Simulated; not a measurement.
Consider ZnGeP₂ in the chalcopyrite structure (space group I-42d, No. 122).

```xyz
8
Lattice="-2.7500 2.7500 5.4222 2.7500 -2.7500 5.4222 2.7500 2.7500 -5.4222" Properties=species:S:1:pos:R:3 pbc="T T T"
Zn     0.0000     2.7500     2.7111
Zn     0.0000     0.0000     0.0000
Ge     2.7500     0.0000     2.7111
Ge     0.0000     0.0000     5.4222
P      1.3750     1.3936    -1.3556
P      1.3750     1.3564     4.0667
P      4.1063     1.3750     1.3556
P     -1.3564     1.3750     6.7778
```

Cartesian axes are those of the cell as printed.

The values are results of Kohn–Sham DFT with the PBE functional, run with PAW and 420 eV plane waves, no spin-orbit coupling, not measurements.

Base values:

The pressure comes out as 0.00 GPa.

The change: uniaxial strain ε_yy = +5.93 %, all other strain components held at zero; the atoms relax in the strained cell.

What does the calculation give for the energy relative to the base after the change?

The energy grows by 25 meV/atom.

What happens to the pressure?

The pressure (mean of the normal stresses, compression positive) goes from zero to -3.75 GPa.

Whether these cells are dynamically stable was not tested.
